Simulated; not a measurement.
Start of a relaxation of Rh-slab on Co-slab (a run towards one local minimum of the spacing) (layers strained to one cell; started ferromagnetic):

```xyz
64
Lattice="7.3357 0.0000 0.0000 -3.6678 6.3529 0.0000 0.0000 0.0000 32.9000" Properties=species:S:1:pos:R:3 pbc="T T T"
Co     0.0000     1.4118     9.0000
Co    -1.2226     3.5294     9.0000
Co    -2.4452     5.6470     9.0000
Co     2.4452     1.4118     9.0000
Co     1.2226     3.5294     9.0000
Co     0.0000     5.6470     9.0000
Co     4.8904     1.4118     9.0000
Co     3.6678     3.5294     9.0000
Co     2.4452     5.6470     9.0000
Co     1.2226     0.7059    10.9950
Co     0.0000     2.8235    10.9950
Co    -1.2226     4.9411    10.9950
Co     3.6678     0.7059    10.9950
Co     2.4452     2.8235    10.9950
Co     1.2226     4.9411    10.9950
Co     6.1130     0.7059    10.9950
Co     4.8904     2.8235    10.9950
Co     3.6678     4.9411    10.9950
Co     0.0000     1.4118    12.9900
Co    -1.2226     3.5294    12.9900
Co    -2.4452     5.6470    12.9900
Co     2.4452     1.4118    12.9900
Co     1.2226     3.5294    12.9900
Co     0.0000     5.6470    12.9900
Co     4.8904     1.4118    12.9900
Co     3.6678     3.5294    12.9900
Co     2.4452     5.6470    12.9900
Co     1.2226     0.7059    14.9850
Co     0.0000     2.8235    14.9850
Co    -1.2226     4.9411    14.9850
Co     3.6678     0.7059    14.9850
Co     2.4452     2.8235    14.9850
Co     1.2226     4.9411    14.9850
Co     6.1130     0.7059    14.9850
Co     4.8904     2.8235    14.9850
Co     3.6678     4.9411    14.9850
Rh     1.5719     0.3025    17.3360
Rh     1.0479     3.0252    17.3360
Rh     0.5240     5.7478    17.3360
Rh     3.6678     2.1176    17.3360
Rh     3.1438     4.8403    17.3360
Rh     6.2877     1.2101    17.3360
Rh    -1.5719     3.9327    17.3360
Rh     2.0959     1.8151    19.5242
Rh     1.5719     4.5378    19.5242
Rh     4.7158     0.9076    19.5242
Rh     4.1918     3.6302    19.5242
Rh     0.0000     0.0000    19.5242
Rh    -0.5240     2.7227    19.5242
Rh    -1.0479     5.4453    19.5242
Rh     3.1438     0.6050    21.7123
Rh     2.6199     3.3277    21.7123
Rh     2.0959     6.0503    21.7123
Rh     5.2397     2.4201    21.7123
Rh    -2.6199     5.1428    21.7123
Rh     0.5240     1.5126    21.7123
Rh     0.0000     4.2352    21.7123
Rh     1.5719     0.3025    23.9005
Rh     1.0479     3.0252    23.9005
Rh     0.5240     5.7478    23.9005
Rh     3.6678     2.1176    23.9005
Rh     3.1438     4.8403    23.9005
Rh     6.2877     1.2101    23.9005
Rh    -1.5719     3.9327    23.9005
```
Starting moments (μB, in the order of the record's atoms Co Co Co Co Co Co Co Co Co Co Co Co Co Co Co Co Co Co Co Co Co Co Co Co Co Co Co Co Co Co Co Co Co Co Co Co Rh Rh Rh Rh Rh Rh Rh Rh Rh Rh Rh Rh Rh Rh Rh Rh Rh Rh Rh Rh Rh Rh Rh Rh): 1.7 1.7 1.7 1.7 1.7 1.7 1.7 1.7 1.7 1.7 1.7 1.7 1.7 1.7 1.7 1.7 1.7 1.7 1.7 1.7 1.7 1.7 1.7 1.7 1.7 1.7 1.7 1.7 1.7 1.7 1.7 1.7 1.7 1.7 1.7 1.7 0.0 0.0 0.0 0.0 0.0 0.0 0.0 0.0 0.0 0.0 0.0 0.0 0.0 0.0 0.0 0.0 0.0 0.0 0.0 0.0 0.0 0.0 0.0 0.0.

All values below come from PBE+D3(BJ) (plane waves to 420 eV, PAW). Scalar-relativistic, without spin–orbit coupling. Its k-point mesh 5×5×1, Fermi–Dirac width 0.05 eV. A dipole correction is on.

Held fixed: the whole cell; x and y of atoms 51, 52, 53, 54, 55, 56, 57, 58, 59, 60, 61, 62, 63, 64 are held; free forces relaxed under 0.02 eV/Å.

### Question
What does it relax into, and how much energy is released?

### Answer
The energy falls by 1.116 eV, and the end has space group P3, which the start had and the run cannot lower; the largest move of an atom within the cell is 0.212 Å (Rh61).

```xyz
64
Lattice="7.3357 0.0000 0.0000 -3.6678 6.3529 0.0000 0.0000 0.0000 32.9000" Properties=species:S:1:pos:R:3 pbc="T T T"
Co    -0.0038     1.4124     9.0889
Co    -1.2255     3.5326     9.0956
Co    -2.4427     5.6499     9.0889
Co     2.4476     1.4121     9.0922
Co     1.2212     3.5253     9.0956
Co     0.0043     5.6478     9.0956
Co     4.8889     1.4136     9.0922
Co     3.6670     3.5271     9.0922
Co     2.4465     5.6434     9.0889
Co     1.2195     0.7152    11.0494
Co    -0.0060     2.8286    11.0580
Co    -1.2152     4.9438    11.0580
Co     3.6664     0.7036    11.0600
Co     2.4440     2.8258    11.0600
Co     1.2212     4.9333    11.0580
Co     6.1065     0.6985    11.0494
Co     4.8931     2.8234    11.0600
Co     3.6775     4.9392    11.0494
Co    -0.0281     1.4230    13.0725
Co    -1.2316     3.5503    13.1296
Co    -2.4215     5.6657    13.0725
Co     2.4509     1.4160    13.1122
Co     1.2090     3.5111    13.1296
Co     0.0226     5.6443    13.1296
Co     4.8839     1.4145    13.1122
Co     3.6687     3.5223    13.1122
Co     2.4495     5.6171    13.0725
Co     1.1613     0.7893    15.0075
Co    -0.0850     2.8100    15.1315
Co    -1.1917     5.0215    15.1315
Co     3.6477     0.7205    15.1324
Co     2.4679     2.8336    15.1324
Co     1.2768     4.8742    15.1315
Co     6.0714     0.6111    15.0075
Co     4.8878     2.7988    15.1324
Co     3.7707     4.9525    15.0075
Rh     1.5992     0.2430    17.2773
Rh     1.0936     3.0479    17.2847
Rh     0.4814     5.7760    17.2847
Rh     3.6678     2.1176    17.2719
Rh     3.0786     4.8464    17.2773
Rh     6.3256     1.2635    17.2773
Rh    -1.5751     3.8818    17.2847
Rh     2.0900     1.7939    19.4355
Rh     1.5533     4.5426    19.4591
Rh     4.7371     0.9130    19.4355
Rh     4.1764     3.6459    19.4355
Rh     0.0000     0.0000    19.4139
Rh    -0.5104     2.7364    19.4591
Rh    -1.0428     5.4267    19.4591
Rh     3.1439     0.6050    21.5740
Rh     2.6199     3.3277    21.5740
Rh     2.0959     6.0503    21.5750
Rh     5.2398     2.4201    21.5740
Rh    -2.6199     5.1428    21.5750
Rh     0.5240     1.5126    21.5750
Rh     0.0000     4.2352    21.5939
Rh     1.5719     0.3025    23.6909
Rh     1.0480     3.0252    23.6979
Rh     0.5240     5.7478    23.6979
Rh     3.6678     2.1176    23.6885
Rh     3.1439     4.8403    23.6909
Rh     6.2877     1.2101    23.6909
Rh    -1.5719     3.9327    23.6979
```
Starting moments (μB, in the order of the record's atoms Co Co Co Co Co Co Co Co Co Co Co Co Co Co Co Co Co Co Co Co Co Co Co Co Co Co Co Co Co Co Co Co Co Co Co Co Rh Rh Rh Rh Rh Rh Rh Rh Rh Rh Rh Rh Rh Rh Rh Rh Rh Rh Rh Rh Rh Rh Rh Rh): 1.7 1.7 1.7 1.7 1.7 1.7 1.7 1.7 1.7 1.7 1.7 1.7 1.7 1.7 1.7 1.7 1.7 1.7 1.7 1.7 1.7 1.7 1.7 1.7 1.7 1.7 1.7 1.7 1.7 1.7 1.7 1.7 1.7 1.7 1.7 1.7 0.0 0.0 0.0 0.0 0.0 0.0 0.0 0.0 0.0 0.0 0.0 0.0 0.0 0.0 0.0 0.0 0.0 0.0 0.0 0.0 0.0 0.0 0.0 0.0.
